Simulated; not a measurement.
Structure of molten Al28O42Ti (periodic cell): The frame is taken from the liquid, at a set temperature of 3000 K (mean kinetic temperature of the stretch 2841 K), run with the CHGNet potential and a short-range wall. O atoms were pushed apart under 1.9 Å during the dynamics, to hinder bonds among them. The volume is set by the preparation, not predicted. It is a model cell: composition and starting density were chosen by hand, and all elements were melted together. Formal charges leave 4 electrons over. Levels lie close to the Fermi energy in this frame, and no moments were tried. The stretch lasted under a few ps.

```yaml
crystal:
  lattice:
    - [9.19228, 0.00000, 0.00000]
    - [0.00000, 9.19228, 0.00000]
    - [0.00000, 0.00000, 9.19228]
  atoms:
    - { symbol: Al, position: [0.05180, 0.65295, 0.44313] }
    - { symbol: Al, position: [0.89981, 0.49687, 0.75645] }
    - { symbol: Al, position: [0.27629, 0.11947, 0.60610] }
    - { symbol: Al, position: [0.70471, 0.59007, 0.50898] }
    - { symbol: Al, position: [0.43108, 0.35895, 0.09215] }
    - { symbol: Al, position: [0.01785, 0.47694, 0.12421] }
    - { symbol: Al, position: [0.17478, 0.21226, 0.89391] }
    - { symbol: Al, position: [0.18633, 0.60213, 0.88410] }
    - { symbol: Al, position: [0.72065, 0.32583, 0.22158] }
    - { symbol: Al, position: [0.73304, 0.91199, 0.64355] }
    - { symbol: Al, position: [0.89383, 0.13511, 0.57708] }
    - { symbol: Al, position: [0.54695, 0.21718, 0.49776] }
    - { symbol: Al, position: [0.99271, 0.82877, 0.15862] }
    - { symbol: Al, position: [0.02910, 0.85611, 0.81153] }
    - { symbol: Al, position: [0.12603, 0.35389, 0.58596] }
    - { symbol: Al, position: [0.42159, 0.81364, 0.48413] }
    - { symbol: Al, position: [0.73480, 0.94822, 0.38408] }
    - { symbol: Al, position: [0.66490, 0.90093, 0.04638] }
    - { symbol: Al, position: [0.50762, 0.14816, 0.86587] }
    - { symbol: Al, position: [0.66811, 0.37068, 0.81898] }
    - { symbol: Al, position: [0.87425, 0.17320, 0.95581] }
    - { symbol: Al, position: [0.18149, 0.99797, 0.36238] }
    - { symbol: Al, position: [0.27236, 0.69779, 0.19870] }
    - { symbol: Al, position: [0.37476, 0.44167, 0.43379] }
    - { symbol: Al, position: [0.68580, 0.58697, 0.15432] }
    - { symbol: Al, position: [0.97304, 0.12051, 0.23186] }
    - { symbol: Al, position: [0.46777, 0.09912, 0.21233] }
    - { symbol: Al, position: [0.35284, 0.91706, 0.92761] }
    - { symbol: O, position: [0.43861, 0.60897, 0.52056] }
    - { symbol: O, position: [0.58352, 0.41403, 0.00788] }
    - { symbol: O, position: [0.63328, 0.91409, 0.82136] }
    - { symbol: O, position: [0.37662, 0.23469, 0.98579] }
    - { symbol: O, position: [0.91085, 0.28426, 0.29308] }
    - { symbol: O, position: [0.35779, 0.05406, 0.76773] }
    - { symbol: O, position: [0.37682, 0.45050, 0.24124] }
    - { symbol: O, position: [0.86132, 0.43132, 0.92388] }
    - { symbol: O, position: [0.21232, 0.32677, 0.75109] }
    - { symbol: O, position: [0.64230, 0.71315, 0.03031] }
    - { symbol: O, position: [0.89316, 0.35014, 0.63669] }
    - { symbol: O, position: [0.80133, 0.06309, 0.10430] }
    - { symbol: O, position: [0.19323, 0.81182, 0.45337] }
    - { symbol: O, position: [0.57209, 0.96375, 0.31014] }
    - { symbol: O, position: [0.11189, 0.16670, 0.53080] }
    - { symbol: O, position: [0.40676, 0.00981, 0.50323] }
    - { symbol: O, position: [0.90259, 0.94637, 0.68867] }
    - { symbol: O, position: [0.13302, 0.46984, 0.46063] }
    - { symbol: O, position: [0.99496, 0.79316, 0.97367] }
    - { symbol: O, position: [0.70591, 0.76716, 0.53157] }
    - { symbol: O, position: [0.65153, 0.44107, 0.39754] }
    - { symbol: O, position: [0.70738, 0.18033, 0.90750] }
    - { symbol: O, position: [0.53792, 0.25048, 0.28328] }
    - { symbol: O, position: [0.70758, 0.09176, 0.55899] }
    - { symbol: O, position: [0.66792, 0.52859, 0.70601] }
    - { symbol: O, position: [0.14896, 0.49436, 0.01975] }
    - { symbol: O, position: [0.02384, 0.10251, 0.81789] }
    - { symbol: O, position: [0.06429, 0.24257, 0.07648] }
    - { symbol: O, position: [0.27016, 0.80833, 0.02807] }
    - { symbol: O, position: [0.02650, 0.66794, 0.75384] }
    - { symbol: O, position: [0.12095, 0.95486, 0.18631] }
    - { symbol: O, position: [0.88926, 0.60089, 0.55827] }
    - { symbol: O, position: [0.80777, 0.81476, 0.23036] }
    - { symbol: O, position: [0.08565, 0.65630, 0.24908] }
    - { symbol: O, position: [0.50324, 0.02030, 0.01288] }
    - { symbol: O, position: [0.42546, 0.74657, 0.26119] }
    - { symbol: O, position: [0.90167, 0.04051, 0.39417] }
    - { symbol: O, position: [0.37726, 0.27649, 0.53374] }
    - { symbol: O, position: [0.29805, 0.13327, 0.25952] }
    - { symbol: O, position: [0.84060, 0.51734, 0.18458] }
    - { symbol: O, position: [0.56672, 0.26598, 0.70808] }
    - { symbol: O, position: [0.39719, 0.58876, 0.79934] }
    - { symbol: Ti, position: [0.55522, 0.67712, 0.82237] }
```

Method: PBE, scalar-relativistic without spin-orbit coupling (plane waves to 420 eV, PAW). Sampling: the zone centre alone; Fermi-Dirac width 0.1 eV; no spin polarisation. One k-point is coarse where levels lie close to the Fermi energy, as here: forces can move by some tenths of an eV/Å on a denser mesh.

Question: What static pressure (without the ions' kinetic part) does the frame have on this sampling and cutoff?

Answer: 7.63 GPa

Question: Which atoms bear the largest forces, and how large is the r.m.s. force component?

Answer: Al6 (7.77 eV/Å along [-0.75, -0.39, 0.54]), O57 (6.92 eV/Å along [-0.31, -0.85, 0.43]), O48 (6.86 eV/Å along [-0.33, 0.92, -0.23]), Al10 (6.09 eV/Å along [-0.53, -0.05, 0.84]), O54 (5.89 eV/Å along [0.90, 0.09, -0.41]), O46 (5.78 eV/Å along [0.42, 0.71, -0.56]), Al28 (5.69 eV/Å along [0.31, 0.48, -0.82]), Al8 (5.36 eV/Å along [0.31, 0.60, -0.73]). The r.m.s. component is 2.20 eV/Å.
